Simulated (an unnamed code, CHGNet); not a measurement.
For antifluorite Na2Te, the machine-learned potential CHGNet 0.3.0 (trained on PBE and PBE+U data) gives:

```
Property                       Result
---------------------  --------------
lattice constant a            7.355 Å
enthalpy of formation  -1.035 eV/atom
```

Question: What does HSE06 (PAW; the unnamed code) give for the same quantities?

Answer: 
- lattice constant a: 7.287 Å (falls by 0.9 %)
- formation enthalpy: -1.063 eV/atom (moves by -0.028 eV/atom)

For comparison: formation enthalpy -1.156 ± 0.09 eV/atom (measured, 298 K, copied from a table, unchecked, not corrected to a static lattice; as tabulated in Wang et al. (2021), doi:10.1038/s41598-021-94550-5).

Changes are worked out from the printed values.

Unless a cell is named, each level is at its own relaxed cell (CHGNet 0.3.0 33.15, HSE06 32.25 Å³/atom).

Levels without +SOC leave out spin–orbit coupling, which shifts energies and cells of such heavy elements.

Caveats: the energies of CHGNet 0.3.0 hold corrections fitted to measured formation enthalpies (CHGNet 0.3.0). The unnamed code's density-functional and Hartree–Fock values are scalar-relativistic unless marked +SOC, with PAW data made under PBE.
